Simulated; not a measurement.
# Point defect O vacancy + Y on the Zr site + Y on the Zr site (V_O+Y_Zr+Y_Zr) in metastable tetragonal ZrO2

Computed with PBE, PAW (plane waves to 420 eV). A 3×3×2 supercell of 108 sites was used; the energies come from a 2×2×2 shifted sampling of its zone. Site at the start: a built cluster, 4.4 Å across. Charged cells carry a point-charge image correction with potential alignment at far atoms. Dielectric constants: PBE linear response of the host. These values are not converged in cell size to better than tenths of an eV.  Spin–orbit coupling is left out. Each state is the lowest found from its start.

```
charge         moment (μB)  largest move off a lattice site (Å)  image correction with alignment (eV)
------  ------------------  -----------------------------------  ------------------------------------
+1                     1.0                                 0.56                                 -0.10
0       not spin-polarised                                 0.37                                  0.00
−1                     1.0                                 0.24                                  0.08
```

Transition levels above the valence-band maximum: ε(+1/0) = 0.19 eV; ε(0/−1) = 3.46 eV. On the lower envelope of the bound states, inside the gap: (+1/0) at 0.19 eV; (0/−1) at 3.46 eV.

Flagged in the runs: a host whose relaxation on this sampling wasn't shown to rest, a strain field that reaches the edge of the cell.

All states together cost very roughly 5 core-hours.
